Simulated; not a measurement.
# Quick settings and what they miss: LiNi4O4F (I4/mmm, 10 atoms in the cell)

Self-consistent single point.

```
CELL_PARAMETERS angstrom
     -1.47971     1.47971    10.56514
      1.47971    -1.47971    10.56514
      1.47971     1.47971   -10.56514
ATOMIC_POSITIONS crystal
  Li 0.00000 0.00000 0.00000
  Ni 0.60183 0.60183 0.00000
  Ni 0.39817 0.39817 0.00000
  Ni 0.19963 0.19963 0.00000
  Ni 0.80037 0.80037 0.00000
  O  0.09985 0.09985 0.00000
  O  0.90015 0.90015 0.00000
  O  0.70022 0.70022 0.00000
  O  0.29978 0.29978 0.00000
  F  0.50000 0.50000 0.00000
```
Moments meant for the start (each program seeds them in its own way; μB, in the order of the atoms Li Ni Ni Ni Ni O O O O F): 0.0 2.0 2.0 2.0 2.0 0.0 0.0 0.0 0.0 0.0.

Level of theory: PBEsol, default PAW files made with PBE (plane waves).

Base settings: basis.ecutwfc = 420 eV; kpoints.mp_grid.grid = 7 7 7; hamiltonian.xc = pbesol; hamiltonian.pseudopotentials = {kind: paw} (the program's default PAW files); magnetization.spin_polarized = true; scf.occupations.method = gaussian; scf.occupations.width = 0.05 eV.

Tight run (finer mesh or higher cutoff; not a proven limit): basis.ecutwfc: 420 eV → 590 eV; kpoints.mp_grid.grid: 7 7 7 → 10 10 10; scf.convergence.dr2_threshold: default (1e-07 eV) → 1e-09 eV. It gave Fermi level (on the code's own zero) 11.94 eV; pressure -8.40 GPa; largest force (vector length) 0.251 eV/Å; size of the cell's spin moment 6.81 μB.

Quick runs, as changes from the base:
- A: the base itself
- B: kpoints.mp_grid.grid: 7 7 7 → 4 4 4; scf.occupations.width: 0.05 eV → 0.5 eV; kpoints.mp_grid.shift: default → 0.5 0.5 0.5
- C: basis.ecutwfc: 420 eV → 210 eV; kpoints.mp_grid.grid: 7 7 7 → 8 8 8; scf.convergence.dr2_threshold: default (1e-07 eV) → 0.0001 eV

Energies are extrapolated to zero smearing width, which holds to low order in the width alone.

Dashes: time of B, under 30 s.

The count of work is k-points × plane waves × bands × iterations; it is no time. Core times come from one kind of shared machine and are given to one figure; runs under 30 s give none.

Pressures in the table are the program's without its Pulay estimate, at a fixed set of plane waves; the tight run's value above holds the estimate.

The starting cell comes from a database of computed structures (which also holds hypothetical and non-ambient phases and stackings), without a prior relaxation at this level. Its lattice was rescaled by a random factor within 2.5 % of one. All runs started ferromagnetic, but not all stayed so: the tight run and B ended ferromagnetic, while A and C ended with Ni moments opposed and almost no net moment. The misses of A and C therefore mix a change of magnetic order with the effect of the settings, and A's lower energy is no measure of its cutoff or mesh alone. Other orders were not searched systematically. The program warned that a starting moment was not kept. The program warned that, by what it read of turns of the moments, another magnetic order lies lower. In the base run, with a pressure of about -8 GPa the cell is away from its equilibrium volume at this level.

| run | energy less tight (meV/atom) | pressure less tight (GPa) | largest miss in a force vector (eV/Å) | size of the net moment less tight (μB/atom) | count of work / tight | core time / tight (rough) |
|---|---|---|---|---|---|---|
| A | -15.9 | -0.72 | 0.272 | -0.68 | 0.26 | 0.4 |
| B | -1.1 | -1.10 | 0.188 | -0.07 | 0.059 | – |
| C | 6777.6 | -525.96 | 0.465 | -0.67 | 0.094 | 0.3 |

Among the runs at the tight run's level, the energy misses run from 1.1 to 6777.6 meV/atom.

Left out of this page: 2 runs of the series outside the window shown, repeating another row's setting, or not comparable; 1 run of the series unsound by tests on forces, stress, charge or solver warnings.

Keys are those of the program.
